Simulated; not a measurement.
# Worked sum: formation energy of La2WN4 (I4/mmm) from the elements

We look at the formation energy of La2WN4 (I4/mmm) from the elements. Reaction: 2 La (P6₃/mmc) + W (bcc) + 2 N2 (gas) → La2WN4 (I4/mmm). A negative value means that the right-hand side lies lower. The value is per atom of the solid.

La2WN4 (I4/mmm), 7 atoms in the cell; this is a structure built by hand that this text hasn't matched to a measured one; metallic (partly filled levels) with PBE; spin state with PBE: run without spin. Conventional cell: a = b = 3.9955 Å, c = 12.7557 Å, α = β = γ = 90.00°.

The program with PAW potentials; structures come from PBE relaxations, nuclei static, no net charge. The program runs with its default PAW set. Other levels take these structures. The lattices are those relaxed with PBE, so at other levels the solids can be strained. A dispersion term (D3(BJ), or D4 for r2SCAN) was computed beside these levels and is taken off wherever the name lacks it. The runs are scalar-relativistic, without spin-orbit coupling. No Hubbard U is applied.

Total energies of the cells in eV, at zero smearing width. They compare only within one column; the weights balance every element.

```json
[
 {"cell": "La2WN4 (I4/mmm)", "atoms": "7", "weight": "+2", "r2SCAN": "-24475.23244"},
 {"cell": "La (P6₃/mmc)", "atoms": "4", "weight": "−1", "r2SCAN": "-25058.70874"},
 {"cell": "W (bcc)", "atoms": "1", "weight": "−2", "r2SCAN": "-10397.29610"},
 {"cell": "N2 (gas)", "atoms": "2", "weight": "−4", "r2SCAN": "-769.61785"}
]
```

r2SCAN: 2 × (-24475.23244) − (-25058.70874) − 2 × (-10397.29610) − 4 × (-769.61785) = -18.693 eV; dividing by 14 atoms gives -1.34 eV/atom.

What follows from the r2SCAN value: A formula unit of La2WN4 has 7 atoms, so it forms with -1.3352 × 7 = -9.346 eV, or -901.7 kJ/mol at 96.485 kJ/mol per eV.
